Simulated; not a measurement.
# Ge2Sb2Te5: pressure 7.5 GPa

The parent structure is Ge2Sb2Te5 in the Petrov stacking, with the Ge layers nearest the van der Waals gap; other layer orders, such as the Kooi stacking, can differ in energy and band gap (space group P-3m1, No. 164; a = 4.234 Å, c = 17.436 Å).

Modification: a hydrostatic pressure of 7.5 GPa.

The values are results of PBE-D3(BJ)/PAW, no SOC, earlier PAW set, not measurements. k-mesh 13×13×3 (Γ-centred); smearing 0.05 eV (Fermi–Dirac).

The volume per atom shrinks by 4.48 Å³, from 30.08 Å³ to 25.60 Å³ and the lattice parameter a shrinks by 0.212 Å to 4.022 Å. The c/a ratio falls by 0.030 to 4.088 and the shortest interatomic distance decreases by 0.095 Å to 2.737 Å. The enthalpy H = E + PV relative to the base's energy amounts to +1.28 eV/atom and the band gap is still zero.

Final structure:

```
CELL_PARAMETERS angstrom
      4.02224     0.00000     0.00000
     -2.01112     3.48336     0.00000
      0.00000     0.00000    16.44351
ATOMIC_POSITIONS crystal
  Te 0.00000 0.00000 0.00000
  Sb 0.66667 0.33333 0.11975
  Sb 0.33333 0.66667 0.88025
  Te 0.33333 0.66667 0.22939
  Te 0.66667 0.33333 0.77061
  Ge 0.00000 0.00000 0.34087
  Ge 0.00000 0.00000 0.65913
  Te 0.66667 0.33333 0.42898
  Te 0.33333 0.66667 0.57102
```

Spin-orbit coupling, missing from the scalar runs, can matter with Sb and Te. Load acts through the strain it causes; cell and atoms are relaxed under it. Stability against distortions was not tested. No other phases were tried under pressure. The final runs are not spin-polarised. The D3 term's C6 switches between coordination references near this geometry, which can add small steps to energies. The zero or small gap of Ge2Sb2Te5 can change with the level of theory.
